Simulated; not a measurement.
**Effort and miss along a sweep of kpoints.mp_grid.grid: NiSi₂ (P1, 3 atoms in the cell)**

```
NiSi2
1.0
    0.00000     2.70500     2.70500
    2.70500     0.00000     2.70500
    2.70500     2.70500     0.00000
Si Ni
2 1
Direct
  0.25159   0.27129   0.23782
  0.74035   0.74185   0.75848
  0.00806   0.98686   0.00369
```

Method of the run: PBE, PAW files (plane waves).

Base settings: kpoints.mp_grid.grid = 8 8 8; hamiltonian.xc = pbe; hamiltonian.pseudopotentials = {kind: paw} (an earlier, softer set of the program's PAW files); scf.occupations.method = gaussian; scf.occupations.width = 0.0147 Ry.

Misses are taken against the tightest run, 21 21 21, which need not be fully converged itself. The energy is the free energy per atom.

The count of work is k-points × plane waves × bands × iterations; it is no time, and leaves out set-up, grids and terms that scale otherwise. Core times come from one kind of shared machine and are given to one figure; runs under 30 s give none.

The starting cell has typed, rounded lattice constants, without a prior relaxation at this level. Its atoms were displaced at random from the sites of space group no. 225. Spin polarisation is off. In the base run, with a pressure of about 4 GPa the cell is away from its equilibrium volume at this level. The program's pressure includes its estimate of the finite-basis (Pulay) stress.

The runs (kpoints.mp_grid.grid): 1 1 1 | 2 2 2 | 3 3 3 | 4 4 4 | 5 5 5 | 6 6 6 | 7 7 7 | 8 8 8 | 9 9 9 | 10 10 10 | 12 12 12 | 14 14 14 | 17 17 17 | 21 21 21.

**Question.** Which is the coarsest setting among those run that, with all tighter ones, holds the energy within 20 meV/atom of the reference, and what does it save?

**Answer.** 5 5 5, off by 14 meV/atom; it needs 0.014 of the reference's count of work.

**Question.** Which is the coarsest setting among those run that, with all tighter ones, holds the energy within 0.5 meV/atom of the reference, and what does it save?

**Answer.** 8 8 8, off by 0.44 meV/atom; it needs 0.056 of the reference's count of work.

**Question.** What does the step from 2 2 2 to 4 4 4 buy?

**Answer.** It takes the miss in the energy from 390 to 29 meV/atom, for 4.5 times the count of work.

```tsv
kpoints.mp_grid.grid	energy less reference (meV/atom)	pressure less reference (GPa)	largest difference in the force on any atom (eV/Å)	count of work / reference	core time / reference (rough)
1 1 1	7888.89	125.55	4.137	0.00034	–
2 2 2	391.02	2.96	0.465	0.0017	–
3 3 3	96.44	0.01	0.192	0.0034	–
4 4 4	28.85	0.80	0.249	0.0078	–
5 5 5	14.11	0.24	0.018	0.014	–
6 6 6	1.42	0.47	0.026	0.024	–
7 7 7	-4.22	-0.21	0.024	0.037	–
8 8 8	-0.44	-0.04	0.036	0.056	–
9 9 9	-0.40	0.19	0.007	0.079	–
10 10 10	-0.19	0.00	0.018	0.11	0.1
12 12 12	0.19	-0.05	0.006	0.19	0.2
14 14 14	0.01	0.02	0.003	0.30	0.4
17 17 17	-0.06	0.00	0.003	0.53	0.6
21 21 21	0.00	0.00	0.000	1.0	1
```

Left out of this page: 1 run of the series stopped by limits of time or memory.

Keys are those of the program.
